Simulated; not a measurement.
## A computed series for Mo2N: element substitutions

The reference is Mo2N (space group R-3m, No. 166; a cell from a computed database, its experimental status unchecked).

```yaml
crystal:
  lattice:
    - [1.43698, 0.82964, 4.92556]
    - [-1.43698, 0.82964, 4.92556]
    - [0.00000, -1.65929, 4.92556]
  atoms:
    - { symbol: Mo, position: [0.24324, 0.24324, 0.24324] }
    - { symbol: Mo, position: [0.75676, 0.75676, 0.75676] }
    - { symbol: N, position: [0.00000, 0.00000, 0.00000] }
```

Each row replaces one element on all its sites; cell and atoms are relaxed.

All numbers come from Kohn–Sham DFT with the PBEsol functional, run with PAW and 420 eV plane waves, no spin-orbit coupling.

```csv
change,c/a ratio,shortest interatomic distance
base,5.142,2.127 Å
N → F,5.292,2.411 Å
Mo → B,4.503,1.723 Å
N → Bi,?,?
```

### Question
What belongs in the blanks?

### Answer

- N → Bi, c/a ratio: 6.369
- N → Bi, shortest interatomic distance: 2.476 Å

Whether these cells are dynamically stable was not tested. As relaxed here, Mo2F, B2N and BiMo2 are hypothetical phases, not in the database extracts checked. No Hubbard U is applied. The final runs are not spin-polarised. An odd electron count without spin: Mo2F, Mo2N, B2N and BiMo2. BiMo2 changed shape or symmetry markedly on relaxing and may have left the parent's structure type.
